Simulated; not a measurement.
# TaS2 under a change: pressure 18 GPa

Consider TaS2 (space group R3m, No. 160; a = 3.301 Å, c = 17.877 Å (hexagonal axes); a cell from a computed database, its experimental status unchecked; layered, stacked along the Cartesian z axis).

Now apply this change: a hydrostatic pressure of 18 GPa.

Calculations: PBE-D3(BJ) (PAW, scalar-relativistic without spin-orbit coupling), earlier PAW set. k-mesh 16×16×16 (Γ-centred); smearing 0.05 eV (Fermi–Dirac).

```tsv
quantity	base	changed	shift
volume per atom	18.74 Å³	15.49 Å³	-3.25 Å³
c/a ratio	5.416	5.109	-0.307
shortest interatomic distance	2.465 Å	2.405 Å	-0.0606 Å
enthalpy H = E + PV relative to the base's energy	–	+1.88 eV/atom	–
band gap	zero	zero	–
```

Load acts through the strain it causes; cell and atoms are relaxed under it. Whether these cells are dynamically stable was not tested. Competing high-pressure phases were not computed. The final runs are not spin-polarised. An odd electron count without spin: TaS2. TaS2 has a high density of states at the Fermi level and may be magnetic at this level.
